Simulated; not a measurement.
Cubic perovskite RbZnF3, treated with B3LYP (VWN-RPA form) (PAW).

Run with plane-wave cutoff 460 eV, 6×6×6 k mesh, Fermi–Dirac smearing 0.01 eV, scalar-relativistic PAW data made under PBE.

Cell (measured lattice):

```xyz
5
Lattice="4.1220 0.0000 0.0000 0.0000 4.1220 0.0000 0.0000 0.0000 4.1220" Properties=species:S:1:pos:R:3 pbc="T T T"
Rb     0.0000     0.0000     0.0000
Zn     2.0610     2.0610     2.0610
F      2.0610     0.0000     2.0610
F      0.0000     2.0610     2.0610
F      2.0610     2.0610     0.0000
```

Task: Give the computed band gap and smallest direct gap on the k points sampled.

Result: 
- band gap: 6.47 eV (on the SCF k mesh)
- smallest direct gap on the k points sampled: 7.75 eV

Note: cell and atoms aren't relaxed at this level (pressure 2.8 GPa).

Spin–orbit coupling is not included.

Computing time: around 90 core-seconds (rough).
